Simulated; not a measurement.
The reference is Yb in the fcc (Cu type) structure (space group Fm-3m, No. 225; a = 5.067 Å).

Structures relaxed with PBEsol, no spin-orbit coupling, earlier PAW set.

Base:

Simulated powder pattern, Cu Kα1, λ = 1.54056 Å (kinematic, ideal powder, no thermal factors, no anomalous dispersion; the 8 strongest lines at most, above 2 %, up to 2θ = 90°):

```csv
2θ (°),I/Imax (%),hkl
30.53,100,(111)
35.40,51,(200)
50.93,37,(220)
60.56,44,(311)
63.56,13,(222)
74.91,6.0,(400)
83.01,19,(331)
85.67,17,(420)
```

After one change:

Simulated powder pattern, Cu Kα1, λ = 1.54056 Å (kinematic, ideal powder, no thermal factors, no anomalous dispersion; the 8 strongest lines at most, above 2 %, up to 2θ = 90°):

```
2θ (°)  I/Imax (%)
------  ----------
39.42          100
45.84           49
66.84           32
80.46           39
84.84           11
```

Question: Name the change that was made.
(A) pressure 9 GPa
(B) pressure 60 GPa
(C) pressure 18 GPa
(D) pressure −2 GPa

Answer: B, pressure 60 GPa. Its volume per atom is 15.47 Å³ against 32.52 Å³, and its space group is Fm-3m (No. 225).

The state of the 4f shell was not checked for lower solutions. Load acts through the strain it causes; cell and atoms are relaxed under it. No phonon test of stability was made. No other phases were tried under pressure. Starting moments died away, wholly or in part, for the base; another magnetic solution may exist. All final runs are without spin polarisation.
